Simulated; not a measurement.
Starting geometry of a relaxation of a model of amorphous alumina (Al32O48), as a machine-learned potential (CHGNet) and a short ab initio anneal left it, thermal displacements included (the thermostat lags, so the frame can be far hotter than the set 300 K). It is a model cell: composition and starting density were chosen by hand, and all elements were melted together.

```xyz
80
Lattice="9.4956 0.0000 0.0000 0.0000 9.4956 0.0000 0.0000 0.0000 9.4956" Properties=species:S:1:pos:R:3 pbc="T T T"
Al     0.4371     0.5286     5.2141
Al     6.6902     4.7815     7.9506
Al     1.7168     5.3667     8.4968
Al     5.2989     1.5909     8.5925
Al     0.1903     7.5396     6.3283
Al     5.2062     7.6909     8.0884
Al     8.9551     3.4579     0.2012
Al     6.9664     1.0495     4.2272
Al     5.5351     9.4839     6.0318
Al     4.7168     6.7588     4.5049
Al     1.9791     5.0639     4.1373
Al     4.9326     1.7200     2.3539
Al     0.3274     6.4579     1.7191
Al     4.0900     5.1002     1.0089
Al     2.7948     1.1566     0.2471
Al     6.8545     6.5663     0.6641
Al     7.4653     7.9116     3.6772
Al     3.5010     3.4579     7.7096
Al     7.0127     0.1375     1.2150
Al     0.4890     3.1782     6.7678
Al     0.0712     0.5172     8.2662
Al     3.0722     7.7644     6.4013
Al     6.1140     4.5949     3.0033
Al     8.8249     3.0833     3.3242
Al     4.6048     8.1149     2.0708
Al     3.1840     1.6994     5.2904
Al     0.2069     0.2906     1.9161
Al     8.1860     5.2683     5.1976
Al     2.5888     8.1568     0.1322
Al     1.7265     7.8461     3.8011
Al     2.4590     2.9798     2.5891
Al     5.5985     3.4943     5.6857
O      8.5205     6.9409     5.0791
O      0.8174     6.7509     7.7004
O      8.2142     6.9261     1.7353
O      8.7232     0.1956     0.3068
O      6.0523     8.1006     0.7703
O      3.0471     4.6435     2.5269
O      3.7705     0.1944     6.0439
O      0.8877     6.3638     3.3161
O      3.5621     1.8450     8.3960
O      3.9386     2.6433     1.2584
O      0.7549     5.2418     0.4351
O      1.6887     3.9558     7.6170
O      6.4379     6.5105     8.4058
O      3.5314     1.8327     3.4949
O      9.2430     2.3445     8.1255
O      5.6532     0.3163     2.8257
O      3.8693     3.2120     5.8804
O      1.5003     1.6097     1.4857
O      5.2521     4.8756     4.6678
O      6.8783     8.8747     4.9616
O      2.8847     6.3717     5.0435
O      1.6461     0.0255     8.6760
O      1.1828     3.5298     3.6244
O      1.4875     1.6319     6.1520
O      3.7077     9.3768     0.9374
O      5.3809     3.3785     7.8225
O      7.9692     4.6012     3.4993
O      6.0096     1.6744     5.6213
O      1.5247     8.1659     5.4740
O      0.9890     9.4814     3.6412
O      9.1431     9.2251     6.7227
O      6.0350     7.0490     3.2107
O      6.2170     1.5118     0.5375
O      8.7290     1.7901     4.4879
O      1.4073     7.9578     1.4210
O      6.2721     2.7651     3.0913
O      4.9376     7.4833     6.1581
O      7.1419     4.3363     6.2978
O      3.9614     6.7975     0.9431
O      3.4098     7.4486     8.1821
O      0.2924     4.5964     5.6746
O      8.7654     2.5211     1.7410
O      8.1208     9.2099     2.5959
O      5.9611     4.9871     1.3604
O      3.4571     4.8793     8.8773
O      5.6998     9.3946     7.8667
O      3.6457     8.0573     3.4952
O      8.0797     4.6993     9.0136
```

All values below come from PBE, scalar-relativistic without spin-orbit coupling (plane waves to 420 eV, PAW). Sampling: the zone centre alone; Fermi-Dirac width 0.02 eV; no spin polarisation. The cell may change its shape at fixed volume.

Bonds are counted up to Al-Al 2.66 Å, Al-O 2.36 Å, O-O 1.58 Å. Two cations that share two anions don't count as bonded, nor two that share one unless they lie closer than Al-Al 2.59 Å.

### Question
What does the relaxation do?

### Answer
The energy falls by 134 meV/atom in 17 steps, and the largest force component goes from 3.15 to 0.010 eV/Å. The calculation finished and met its thresholds. Stress components of up to 1.9 GPa stay. Mean coordination at one set of cut-offs (metal atoms count anions alone where O, N, F or Cl are present): Al 4.56 to 4.69, O 3.04 to 3.12.

### Question
How do the atoms move (Å, apart from the cell's own change and a common shift)?

### Answer

```json
[
 {"atom": "O50", "dx": "0.00", "dy": "0.81", "dz": "-0.50"},
 {"atom": "Al27", "dx": "-0.45", "dy": "0.45", "dz": "0.13"},
 {"atom": "O73", "dx": "-0.35", "dy": "-0.53", "dz": "-0.06"},
 {"atom": "Al30", "dx": "0.16", "dy": "0.22", "dz": "-0.57"},
 {"atom": "O80", "dx": "-0.21", "dy": "-0.24", "dz": "0.52"},
 {"atom": "Al24", "dx": "0.38", "dy": "0.16", "dz": "0.44"},
 {"atom": "Al7", "dx": "0.42", "dy": "-0.07", "dz": "0.24"},
 {"atom": "O72", "dx": "0.09", "dy": "0.44", "dz": "-0.19"},
 {"atom": "O45", "dx": "-0.26", "dy": "-0.37", "dz": "0.08"},
 {"atom": "O53", "dx": "0.25", "dy": "-0.25", "dz": "0.29"},
 {"atom": "Al16", "dx": "0.02", "dy": "-0.38", "dz": "0.12"},
 {"atom": "Al22", "dx": "0.16", "dy": "0.20", "dz": "-0.29"},
 {"atom": "O62", "dx": "0.00", "dy": "0.19", "dz": "-0.33"},
 {"atom": "Al23", "dx": "0.16", "dy": "-0.34", "dz": "0.03"},
 {"atom": "Al2", "dx": "0.04", "dy": "-0.31", "dz": "0.21"},
 {"atom": "O56", "dx": "0.06", "dy": "0.09", "dz": "-0.34"},
 {"atom": "O39", "dx": "0.05", "dy": "-0.04", "dz": "-0.35"},
 {"atom": "Al11", "dx": "0.24", "dy": "0.19", "dz": "-0.10"},
 {"atom": "Al31", "dx": "0.10", "dy": "0.17", "dz": "-0.25"},
 {"atom": "Al15", "dx": "-0.07", "dy": "0.29", "dz": "-0.08"},
 {"atom": "O74", "dx": "0.10", "dy": "0.02", "dz": "0.28"},
 {"atom": "Al20", "dx": "0.14", "dy": "-0.25", "dz": "0.02"},
 {"atom": "O55", "dx": "0.19", "dy": "0.20", "dz": "-0.06"},
 {"atom": "O75", "dx": "-0.20", "dy": "0.13", "dz": "0.13"},
 {"atom": "O57", "dx": "-0.13", "dy": "0.18", "dz": "0.15"},
 {"atom": "O71", "dx": "-0.09", "dy": "0.24", "dz": "0.06"},
 {"atom": "O54", "dx": "-0.02", "dy": "0.17", "dz": "0.20"},
 {"atom": "O68", "dx": "-0.08", "dy": "-0.25", "dz": "-0.03"},
 {"atom": "O43", "dx": "0.01", "dy": "-0.21", "dz": "0.16"},
 {"atom": "O38", "dx": "0.13", "dy": "0.22", "dz": "0.04"},
 {"atom": "Al10", "dx": "-0.01", "dy": "-0.26", "dz": "0.04"},
 {"atom": "O65", "dx": "-0.22", "dy": "-0.13", "dz": "0.06"},
 {"atom": "O51", "dx": "0.10", "dy": "-0.12", "dz": "-0.21"},
 {"atom": "O42", "dx": "-0.10", "dy": "0.17", "dz": "-0.16"},
 {"atom": "O35", "dx": "-0.04", "dy": "-0.16", "dz": "0.18"},
 {"atom": "O79", "dx": "-0.09", "dy": "-0.22", "dz": "0.06"},
 {"atom": "O76", "dx": "-0.22", "dy": "0.02", "dz": "0.10"},
 {"atom": "Al19", "dx": "-0.07", "dy": "-0.19", "dz": "-0.13"},
 {"atom": "O40", "dx": "0.17", "dy": "0.13", "dz": "0.08"},
 {"atom": "O41", "dx": "0.07", "dy": "-0.06", "dz": "-0.20"},
 {"atom": "Al12", "dx": "-0.08", "dy": "-0.05", "dz": "-0.21"},
 {"atom": "Al28", "dx": "-0.10", "dy": "-0.14", "dz": "0.14"},
 {"atom": "O67", "dx": "-0.01", "dy": "-0.17", "dz": "-0.12"},
 {"atom": "Al14", "dx": "-0.06", "dy": "0.17", "dz": "0.09"},
 {"atom": "O48", "dx": "-0.09", "dy": "-0.18", "dz": "-0.02"},
 {"atom": "O37", "dx": "0.05", "dy": "-0.12", "dz": "-0.15"},
 {"atom": "Al9", "dx": "0.04", "dy": "-0.13", "dz": "-0.13"},
 {"atom": "Al4", "dx": "0.04", "dy": "-0.09", "dz": "-0.16"},
 {"atom": "O70", "dx": "-0.14", "dy": "0.05", "dz": "0.12"},
 {"atom": "O78", "dx": "0.13", "dy": "0.00", "dz": "-0.12"},
 {"atom": "O64", "dx": "-0.12", "dy": "-0.02", "dz": "0.12"},
 {"atom": "O59", "dx": "-0.09", "dy": "-0.07", "dz": "0.13"},
 {"atom": "Al25", "dx": "0.09", "dy": "0.10", "dz": "0.11"},
 {"atom": "O69", "dx": "0.16", "dy": "0.02", "dz": "-0.06"},
 {"atom": "O44", "dx": "0.09", "dy": "-0.13", "dz": "0.05"},
 {"atom": "O36", "dx": "-0.16", "dy": "0.01", "dz": "0.04"},
 {"atom": "O52", "dx": "0.12", "dy": "0.12", "dz": "0.02"},
 {"atom": "O77", "dx": "-0.06", "dy": "0.15", "dz": "0.01"},
 {"atom": "O49", "dx": "-0.12", "dy": "0.09", "dz": "0.06"},
 {"atom": "O33", "dx": "-0.07", "dy": "-0.09", "dz": "0.11"},
 {"atom": "O66", "dx": "-0.08", "dy": "-0.12", "dz": "0.07"},
 {"atom": "Al21", "dx": "-0.09", "dy": "0.02", "dz": "0.13"},
 {"atom": "Al17", "dx": "-0.02", "dy": "-0.15", "dz": "0.03"},
 {"atom": "O58", "dx": "0.10", "dy": "-0.09", "dz": "0.07"},
 {"atom": "O61", "dx": "-0.02", "dy": "0.13", "dz": "-0.08"},
 {"atom": "Al32", "dx": "-0.09", "dy": "-0.06", "dz": "0.10"},
 {"atom": "O46", "dx": "-0.06", "dy": "0.12", "dz": "-0.06"},
 {"atom": "Al8", "dx": "0.00", "dy": "0.05", "dz": "-0.14"},
 {"atom": "Al29", "dx": "0.08", "dy": "0.11", "dz": "-0.01"},
 {"atom": "Al26", "dx": "0.01", "dy": "0.07", "dz": "-0.10"},
 {"atom": "Al18", "dx": "0.04", "dy": "0.09", "dz": "0.06"},
 {"atom": "Al3", "dx": "-0.08", "dy": "-0.03", "dz": "0.08"},
 {"atom": "Al6", "dx": "0.05", "dy": "0.02", "dz": "0.10"},
 {"atom": "Al1", "dx": "0.06", "dy": "-0.05", "dz": "-0.08"},
 {"atom": "O63", "dx": "0.07", "dy": "0.08", "dz": "0.01"},
 {"atom": "O34", "dx": "-0.02", "dy": "-0.11", "dz": "0.02"},
 {"atom": "O47", "dx": "0.01", "dy": "0.02", "dz": "0.09"},
 {"atom": "O60", "dx": "-0.06", "dy": "0.02", "dz": "-0.06"},
 {"atom": "Al13", "dx": "0.04", "dy": "-0.01", "dz": "-0.05"},
 {"atom": "Al5", "dx": "0.01", "dy": "0.05", "dz": "0.01"}
]
```
